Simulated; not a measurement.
Band offsets of ZnS less BeSe at a (110) junction, both in the zinc blende type on the lattice of BeSe, plain interfaces, from a 7/7 superlattice relaxed at PBE. Every level ran on that geometry; hybrids on coarser meshes.

Values marked by level come from PBE (plane waves to 420 eV, PAW); HSE06 (plane waves to 420 eV, PAW). Geometries and values that name no level are of the first. Scalar-relativistic, without spin–orbit coupling; PBE gaps are too small against experiment. Its k-point mesh 7×5×1, Fermi–Dirac width 0.01 eV. HSE06 ran on meshes of its own (6×4×6, 6×4×5, 5×3×1); its edges and gaps are taken over the mesh and over extra points off it, mostly where PBE has its edges.

```tsv
level	valence offset (eV)	conduction offset (eV)	alignment
PBE	-0.01	-0.74	–
HSE06 edges, PBE line-up	(withheld)	(withheld)	–
HSE06	(withheld)	(withheld)	–
```

Question: Fill in the missing entries.

Answer: 
- HSE06 edges, PBE line-up, valence offset (eV): -0.16
- HSE06 edges, PBE line-up, conduction offset (eV): -0.52
- HSE06, valence offset (eV): -0.20
- HSE06, conduction offset (eV): -0.56

Against the last row, PBE's valence offset differs by +0.19 eV and its conduction offset by -0.18 eV (PBE less that row).
